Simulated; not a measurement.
Consider this model of amorphous Si30N40Co. The frame is taken from the quench, at a set temperature of 300 K (mean kinetic temperature of the stretch 320 K), run with the CHGNet potential and a short-range wall. N atoms were pushed apart under 1.9 Å during the dynamics, to hinder bonds among them. The volume is set by the preparation, not predicted. It is a model cell: composition and starting density were chosen by hand, and all elements were melted together. The stretch lasted under a few ps.

```
CELL_PARAMETERS angstrom
      9.28230     0.00000     0.00000
      0.00000     9.28230     0.00000
      0.00000     0.00000     9.28230
ATOMIC_POSITIONS crystal
  Si 0.77634 0.09361 0.80635
  Si 0.17675 0.53547 0.39086
  Si 0.95831 0.60217 0.88865
  Si 0.76438 0.39864 0.74058
  Si 0.70493 0.65759 0.95840
  Si 0.99819 0.27365 0.94849
  Si 0.90784 0.88670 0.01997
  Si 0.42830 0.26066 0.01486
  Si 0.59085 0.84864 0.09808
  Si 0.27471 0.10063 0.87515
  Si 0.02561 0.74561 0.59257
  Si 0.23059 0.78404 0.14230
  Si 0.41708 0.53744 0.17985
  Si 0.51313 0.19518 0.67787
  Si 0.01237 0.07281 0.72273
  Si 0.07884 0.05319 0.21304
  Si 0.38815 0.05554 0.19429
  Si 0.35928 0.67915 0.59688
  Si 0.51753 0.88843 0.76931
  Si 0.85820 0.97822 0.49206
  Si 0.94830 0.31617 0.26361
  Si 0.22747 0.76880 0.81890
  Si 0.68025 0.79445 0.50937
  Si 0.25652 0.52646 0.91558
  Si 0.68827 0.54570 0.26518
  Si 0.45849 0.37874 0.46655
  Si 0.69598 0.07693 0.26382
  Si 0.17299 0.96181 0.46882
  Si 0.77892 0.25529 0.52621
  Si 0.86964 0.53514 0.44964
  N  0.25332 0.62264 0.24433
  N  0.68329 0.96649 0.42304
  N  0.08637 0.90772 0.10683
  N  0.41363 0.21624 0.52353
  N  0.24036 0.06393 0.31562
  N  0.60900 0.04190 0.74049
  N  0.99874 0.97805 0.37479
  N  0.10556 0.35740 0.35276
  N  0.60323 0.64232 0.12807
  N  0.22119 0.69542 0.98688
  N  0.06742 0.44952 0.91479
  N  0.85398 0.47649 0.26394
  N  0.87847 0.40694 0.57642
  N  0.71425 0.63679 0.42843
  N  0.54907 0.15482 0.17270
  N  0.63371 0.32437 0.62550
  N  0.05217 0.70852 0.76294
  N  0.79678 0.21202 0.34269
  N  0.33773 0.52174 0.50778
  N  0.32831 0.92768 0.81325
  N  0.85999 0.11278 0.62488
  N  0.14438 0.07438 0.60064
  N  0.74689 0.94676 0.13079
  N  0.40718 0.22829 0.83007
  N  0.77899 0.55684 0.81745
  N  0.41156 0.87808 0.16904
  N  0.90493 0.97550 0.86396
  N  0.98926 0.20470 0.12298
  N  0.82392 0.27597 0.86580
  N  0.10071 0.16962 0.84847
  N  0.21967 0.80401 0.54964
  N  0.85167 0.82793 0.59108
  N  0.87861 0.71368 0.01336
  N  0.29296 0.14500 0.05888
  N  0.53097 0.44901 0.30613
  N  0.37677 0.43706 0.02688
  N  0.52407 0.77445 0.61438
  N  0.33421 0.62066 0.76679
  N  0.03429 0.62807 0.45289
  N  0.59331 0.80187 0.92085
  Co 0.19135 0.22708 0.48041
```

Calculation: PBE, scalar-relativistic without spin-orbit coupling (plane waves to 420 eV, PAW). Sampling: the zone centre alone; Fermi-Dirac width 0.01 eV; collinear spin, started from moments on atoms; no Hubbard U, moments started parallel, and no other order was tried (at the end a net moment of 3.0 μB). One k-point is coarse where levels lie close to the Fermi energy, as here: forces can move by some tenths of an eV/Å on a denser mesh.

Question: What static pressure (without the ions' kinetic part) does the frame have on this sampling and cutoff?

Answer: 5.39 GPa

Question: What forces act on the atoms?

Answer: 
```csv
atom,Fx,Fy,Fz
Si1,-1.43,-0.21,0.38
Si2,0.95,-2.66,-0.17
Si3,1.16,-0.18,-1.40
Si4,1.76,0.47,-0.92
Si5,-0.50,0.11,-1.11
Si6,0.09,1.62,0.67
Si7,0.70,2.21,2.99
Si8,2.00,-0.07,0.14
Si9,-2.24,0.06,0.94
Si10,-0.70,0.14,-0.34
Si11,0.33,0.73,-1.59
Si12,0.46,-0.13,0.18
Si13,0.06,-0.10,0.56
Si14,-3.29,-0.73,0.51
Si15,3.60,-0.81,0.47
Si16,0.04,1.03,1.55
Si17,-0.68,1.57,0.50
Si18,0.78,-0.16,-0.63
Si19,-1.25,-1.88,0.85
Si20,0.43,0.33,-2.30
Si21,-0.03,0.36,1.05
Si22,-0.09,0.17,-0.07
Si23,-0.80,0.36,0.54
Si24,-0.71,-0.21,-0.47
Si25,-1.69,0.20,1.38
Si26,-1.53,1.53,-0.57
Si27,-0.98,-0.67,-0.44
Si28,-0.24,0.58,-2.22
Si29,2.10,0.32,-2.26
Si30,2.01,1.06,-1.38
N31,1.69,0.28,-0.28
N32,0.13,-0.20,-0.33
N33,-0.67,-0.91,-1.14
N34,-0.27,-0.77,0.06
N35,0.80,-1.02,0.59
N36,0.38,1.64,0.20
N37,0.05,-0.17,-0.13
N38,-0.11,2.18,-0.16
N39,0.12,-0.17,-0.08
N40,-0.25,-0.27,0.12
N41,0.30,0.78,0.60
N42,0.28,-0.13,-0.13
N43,-1.08,-1.00,1.38
N44,0.37,-0.66,-0.98
N45,-1.73,-0.55,0.20
N46,0.05,0.45,0.97
N47,0.56,0.03,2.19
N48,0.87,0.47,1.61
N49,-0.47,-1.18,-1.80
N50,0.54,0.49,0.47
N51,-1.45,1.43,0.36
N52,-0.08,-0.59,1.87
N53,1.06,0.03,-0.33
N54,0.66,-0.07,-0.65
N55,-0.17,1.89,1.94
N56,0.48,-1.41,-0.66
N57,-1.05,1.45,-1.86
N58,-0.03,-0.60,0.44
N59,-0.83,-2.19,-0.27
N60,1.82,-0.93,-0.33
N61,-0.10,-1.12,0.31
N62,0.29,-1.38,0.10
N63,-1.06,-3.02,-0.28
N64,0.07,-0.96,-0.41
N65,-0.87,-0.28,-0.68
N66,0.32,1.12,1.06
N67,0.14,0.83,0.29
N68,-0.57,-0.04,1.16
N69,-2.49,0.07,0.83
N70,0.07,0.07,-2.10
Co71,1.96,1.40,-0.95
```
(forces in eV/Å)
